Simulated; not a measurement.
**The 1x1 (001) surface of C54 TiSi2 (cut with top plane 2 Si + Ti)**

Host crystal: C54 TiSi2, a metal or without a clear band gap (PBE).

Method: r2SCAN, at the PBE geometry (plane waves to 500 eV, PAW).

Set-up: 12 atoms, 6.4 Å thick at the start (thin: gaps and levels are the slab's own); mesh 8x8x1; 0.1 eV smearing; dipole correction on; single point; on the structure that PBE left under its start's symmetry; no spin, no spin-orbit, no U.

work function of the top face: 3.69 eV
caution: the clean host was not checked against rearrangement in a larger or rattled cell
cost: very roughly 100 core-seconds
